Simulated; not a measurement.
Start of a relaxation of (AlP)7/(BeTe)7 zinc blende (110) superlattice on BeTe:

```xyz
28
Lattice="4.0051 0.0000 0.0000 0.0000 5.6632 0.0000 0.0000 0.0000 27.4044" Properties=species:S:1:pos:R:3 pbc="T T T"
Al     0.0000     0.0000     0.0000
P      2.0026     1.4158     0.0000
Al     2.0026     2.8316     1.9123
P      0.0000     4.2474     1.9123
Al     0.0000     0.0000     3.8247
P      2.0026     1.4158     3.8247
Al     2.0026     2.8316     5.7370
P      0.0000     4.2474     5.7370
Al     0.0000     0.0000     7.6494
P      2.0026     1.4158     7.6494
Al     2.0026     2.8316     9.5617
P      0.0000     4.2474     9.5617
Al     0.0000     0.0000    11.4741
P      2.0026     1.4158    11.4741
Be     2.0026     2.8316    13.4316
Te     0.0000     4.2474    13.4316
Be     0.0000     0.0000    15.4341
Te     2.0026     1.4158    15.4341
Be     2.0026     2.8316    17.4367
Te     0.0000     4.2474    17.4367
Be     0.0000     0.0000    19.4393
Te     2.0026     1.4158    19.4393
Be     2.0026     2.8316    21.4418
Te     0.0000     4.2474    21.4418
Be     0.0000     0.0000    23.4444
Te     2.0026     1.4158    23.4444
Be     2.0026     2.8316    25.4470
Te     0.0000     4.2474    25.4470
```

The numbers are results of PBE (plane waves to 420 eV, PAW), not measurements. Spin–orbit coupling is left out. Its k-point mesh 6×4×1, Fermi–Dirac width 0.01 eV.

Held fixed: cell quantities a, b, angles; free forces relaxed under 0.02 eV/Å.

Question: What does it relax into, and how much energy is released?

Answer: The energy falls by 1.043 eV, and the end has space group Pmm2, which the start had and the run cannot lower.

```xyz
28
Lattice="4.0051 0.0000 0.0000 0.0000 5.6632 0.0000 0.0000 0.0000 27.4349" Properties=species:S:1:pos:R:3 pbc="T T T"
Al     0.0000     0.1687     0.0912
P      2.0026     1.5053    -0.0571
Al     2.0026     2.9233     1.8822
P      0.0000     4.3072     1.9252
Al     0.0000     0.0971     3.8339
P      2.0026     1.4850     3.8166
Al     2.0026     2.9254     5.7434
P      0.0000     4.3118     5.7434
Al     0.0000     0.0971     7.6530
P      2.0026     1.4850     7.6702
Al     2.0026     2.9233     9.6046
P      0.0000     4.3072     9.5617
Al     0.0000     0.1687    11.3956
P      2.0026     1.5053    11.5439
Be     2.0026     2.6912    13.3484
Te     0.0000     4.1454    13.4969
Be     0.0000    -0.0793    15.4786
Te     2.0026     1.3363    15.4348
Be     2.0026     2.7460    17.4489
Te     0.0000     4.1622    17.4659
Be     0.0000    -0.0827    19.4609
Te     2.0026     1.3323    19.4609
Be     2.0026     2.7460    21.4729
Te     0.0000     4.1622    21.4559
Be     0.0000    -0.0793    23.4433
Te     2.0026     1.3363    23.4870
Be     2.0026     2.6912    25.5734
Te     0.0000     4.1454    25.4249
```
